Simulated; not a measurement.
The parent structure is HgTe in the zinc blende structure (space group F-43m, No. 216; a = 6.5098 Å).

The values are results of PBEsol (PAW; 420 eV plane waves; no spin-orbit coupling), not measurements.

Base values:

Band gap: zero
Volume per atom: 34.48 Å³

Perturbation: hydrostatic tension (pressure −2 GPa).

**Question.** How does this affect the band gap?

**Answer.** The band gap is still zero.

**Question.** How does this affect the volume per atom?

**Answer.** The volume per atom grows by 1.96 Å³ (34.48 Å³ → 36.44 Å³).

Both cells were solved on a 9 × 9 × 9 k-mesh. With Hg and Te present, leaving out spin-orbit coupling can change the band edges. Load acts through the strain it causes; cell and atoms are relaxed under it. Stability against distortions was not tested. The final runs are not spin-polarised. HgTe is a zero-gap semimetal in nature too: its band order is inverted, and filled and empty bands touch at Γ by cubic symmetry, which hydrostatic load keeps.
